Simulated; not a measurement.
Terminations of the (111) surface of germanium, measured from the surface 'H on every dangling bond'. Atoms come from or go to: B: alpha boron, C: graphite, Cl: ½ Cl2(g), Ge: germanium, H: ½ H2(g), I: ½ I2(g), Si: silicon. ΔE is the energy of forming the row's surface from that one (negative: more stable at these reservoirs); the vacuum level's shift is aligned on the shared bottom. No zero-point or thermal terms. These are constructed structures in small cells; real faces may alloy, dewet or reconstruct in larger ones, and not all known structures of the face are among them. Slabs of about 15 Å with all that they carry, Fermi-Dirac smearing of 0.025 eV. Bottom of the slabs: built like the top, H on every dangling bond, free. Relaxed from the named starts with such symmetry as they have, on meshes of like density; energies extrapolated to zero smearing; no spin-orbit coupling, no U. Spin-polarised runs, if any, are marked in brackets, and their order is one that fits the cell; the others ran without spin. Where a second, spin-polarised start was run, the lower counts. A dash marks a value that is undefined for that row (no clear gap, or no work function of a gapped slab) or was not read reliably on its mesh.

These are PBE (plane waves to 420 eV, PAW) values and carry that method's errors.

```json
[
 {"surface": "Si on one of 4 atoms of the third shell, Cl on every dangling bond", "atoms added per 1x1": "+1 Cl, -0.25 Ge, -1 H, +0.25 Si", "ΔE per 1x1 (eV)": "…", "shift of the vacuum level (eV)": "1.66", "work function (eV)": "–"},
 {"surface": "C on one of 4 atoms under the surface, no caps (like top atoms buckled by 0.6 Å)", "atoms added per 1x1": "+0.25 C, -0.25 Ge, -1 H", "ΔE per 1x1 (eV)": "1.23", "shift of the vacuum level (eV)": "0.23", "work function (eV)": "–"},
 {"surface": "H on 3 of 4 dangling bonds, none on a one-bond Ge at depth 0.0 Å [spin, 0.9 μB a cell]", "atoms added per 1x1": "-0.25 H", "ΔE per 1x1 (eV)": "0.18", "shift of the vacuum level (eV)": "0.12", "work function (eV)": "4.52"},
 {"surface": "H on a one-bond Ge at depth 0.0 Å, Cl on the other 3 dangling bonds", "atoms added per 1x1": "+0.75 Cl, -0.75 H", "ΔE per 1x1 (eV)": "-1.07", "shift of the vacuum level (eV)": "1.44", "work function (eV)": "–"},
 {"surface": "C on one of 4 atoms under the surface, Cl on every dangling bond", "atoms added per 1x1": "+0.25 C, +1 Cl, -0.25 Ge, -1 H", "ΔE per 1x1 (eV)": "…", "shift of the vacuum level (eV)": "1.64", "work function (eV)": "5.99"},
 {"surface": "B on one of 4 surface atoms (three bonds, no cap there), H on every dangling bond elsewhere", "atoms added per 1x1": "+0.25 B, -0.25 Ge, -0.25 H", "ΔE per 1x1 (eV)": "0.44", "shift of the vacuum level (eV)": "0.16", "work function (eV)": "4.56"},
 {"surface": "no caps [spin, 2.6 μB a cell]", "atoms added per 1x1": "-1 H", "ΔE per 1x1 (eV)": "0.72", "shift of the vacuum level (eV)": "0.07", "work function (eV)": "4.41"},
 {"surface": "Si on one of 4 surface atoms, H on every dangling bond", "atoms added per 1x1": "-0.25 Ge, +0.25 Si", "ΔE per 1x1 (eV)": "…", "shift of the vacuum level (eV)": "-0.02", "work function (eV)": "–"},
 {"surface": "Si on all atoms bonded under the surface atoms, no caps", "atoms added per 1x1": "-1 Ge, -1 H, +1 Si", "ΔE per 1x1 (eV)": "…", "shift of the vacuum level (eV)": "0.08", "work function (eV)": "4.48"},
 {"surface": "I on every dangling bond", "atoms added per 1x1": "-1 H, +1 I", "ΔE per 1x1 (eV)": "-0.65", "shift of the vacuum level (eV)": "0.59", "work function (eV)": "4.82"},
 {"surface": "C on one of 4 atoms under the surface, H on every dangling bond", "atoms added per 1x1": "+0.25 C, -0.25 Ge", "ΔE per 1x1 (eV)": "…", "shift of the vacuum level (eV)": "0.04", "work function (eV)": "4.45"},
 {"surface": "C on one of 4 surface atoms, H on every dangling bond", "atoms added per 1x1": "+0.25 C, -0.25 Ge", "ΔE per 1x1 (eV)": "0.41", "shift of the vacuum level (eV)": "-0.03", "work function (eV)": "4.41"}
]
```

Task: Some entries are withheld; supply them.

Result: 
- Si on one of 4 atoms of the third shell, Cl on every dangling bond, ΔE per 1x1 (eV): -1.36
- C on one of 4 atoms under the surface, Cl on every dangling bond, ΔE per 1x1 (eV): -0.78
- Si on one of 4 surface atoms, H on every dangling bond, ΔE per 1x1 (eV): -0.02
- Si on all atoms bonded under the surface atoms, no caps, ΔE per 1x1 (eV): 0.83
- C on one of 4 atoms under the surface, H on every dangling bond, ΔE per 1x1 (eV): 0.62
